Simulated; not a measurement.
# A computed series for Pt: response to strain

The reference is Pt in the fcc (Cu type) structure (space group Fm-3m, No. 225; a = 3.972 Å; relaxed with 0.1 eV smearing). Axes: x, y, z lie along the cube axes.

Strains are applied to the cell and any free atomic positions relax; under biaxial strain the out-of-plane vector relaxes too.

Level of theory: PBE, without spin-orbit coupling.

Notes on the quantities. energy relative to the base: free energy F; pressure: mean of the normal stresses, compression positive.

| case | ratio −ε⊥/ε∥ | energy relative to the base | pressure |
|---|---|---|---|
| base | – | 0 meV/atom | 0.0 GPa |
| biaxial strain −3.00 %, plane normal [001], relaxed out of plane | 1.41 | +23 meV/atom | 5.7 GPa |
| biaxial strain −2.50 %, plane normal [001], relaxed out of plane | 1.40 | +16 meV/atom | 4.6 GPa |
| biaxial strain −2.00 %, plane normal [001], relaxed out of plane | 1.40 | +9.8 meV/atom | 3.5 GPa |
| biaxial strain −1.50 %, plane normal [001], relaxed out of plane | 1.40 | +5.3 meV/atom | 2.5 GPa |
| biaxial strain −1.00 %, plane normal [001], relaxed out of plane | 1.40 | +2.3 meV/atom | 1.6 GPa |
| biaxial strain +0.50 %, plane normal [001], relaxed out of plane | – | +0.5 meV/atom | -0.7 GPa |
| biaxial strain +1.50 %, plane normal [001], relaxed out of plane | 1.43 | +4.3 meV/atom | -1.8 GPa |
| biaxial strain +2.00 %, plane normal [001], relaxed out of plane | 1.44 | +7.3 meV/atom | -2.3 GPa |
| biaxial strain +3.00 %, plane normal [001], relaxed out of plane | ? | ? | ? |

Q: Complete the table.

A: 
- biaxial strain +3.00 %, plane normal [001], relaxed out of plane, ratio −ε⊥/ε∥: 1.45
- biaxial strain +3.00 %, plane normal [001], relaxed out of plane, energy relative to the base: +15 meV/atom
- biaxial strain +3.00 %, plane normal [001], relaxed out of plane, pressure: -3.0 GPa

Stability against distortions was not tested. The final runs are not spin-polarised.
